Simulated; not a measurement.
The starting structures come from a database of crystals and need not be the phases stable at ambient conditions.

**Evanescent states of BaZnAsF (P4/nmm, not sure to be the ambient phase, 8 atoms a cell, 22.2 Å³ an atom, -2 GPa at this level) along the normal of (111)**

All values below come from r2SCAN (plane waves, PAW).

The gap is the functional's own, uncorrected, and κ follows it; spin-orbit coupling is left out.

Energies count from the valence-band top; κ is the least over a 6×4 mesh across the current.

```json
[
 {"E (eV)": "0.03", "κ (1/Å)": "0.044", "where": "Γ"},
 {"E (eV)": "0.07", "κ (1/Å)": "0.075", "where": "Γ"},
 {"E (eV)": "0.12", "κ (1/Å)": "?", "where": "Γ"},
 {"E (eV)": "0.17", "κ (1/Å)": "?", "where": "Γ"},
 {"E (eV)": "0.23", "κ (1/Å)": "?", "where": "Γ"},
 {"E (eV)": "0.28", "κ (1/Å)": "?", "where": "Γ"},
 {"E (eV)": "0.33", "κ (1/Å)": "?", "where": "Γ"},
 {"E (eV)": "0.38", "κ (1/Å)": "?", "where": "Γ"},
 {"E (eV)": "0.42", "κ (1/Å)": "?", "where": "Γ"},
 {"E (eV)": "0.47", "κ (1/Å)": "0.059", "where": "Γ"},
 {"E (eV)": "0.53", "κ (1/Å)": "0.038", "where": "Γ"}
]
```

Complete the blanks.


- 0.12, κ (1/Å): 0.095
- 0.17, κ (1/Å): 0.110
- 0.23, κ (1/Å): 0.114
- 0.28, κ (1/Å): 0.106
- 0.33, κ (1/Å): 0.097
- 0.38, κ (1/Å): 0.086
- 0.42, κ (1/Å): 0.074
